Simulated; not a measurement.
Start from Tl in the hcp (Mg type) structure (space group P6_3/mmc, No. 194; a = 3.5551 Å, c = 5.5165 Å; relaxed with 0.1 eV smearing). Axes: x lies along a and z along c of the hexagonal cell.

Method: r2SCAN (PAW; 500 eV plane waves; without spin-orbit coupling), earlier PAW set.

One thing is altered: the cell is compressed by 1.35 % along z with no lateral relaxation, atoms relaxed at fixed cell.

Question: Predict the stress tensor and what it implies for the stiffness.

Answer: Stress of the strained cell less that of the base (GPa, compression positive):
```
    0.4     0.0     0.0
    0.0     0.4     0.0
    0.0     0.0     0.8
```

Then −Δσ_ii/ε with ε = -0.0135 gives secant stiffness values (nonlinear terms included at this strain): C33 ≈ 59 GPa, C13 ≈ 26 GPa and C23 ≈ 26 GPa.

No phonon test of stability was made.
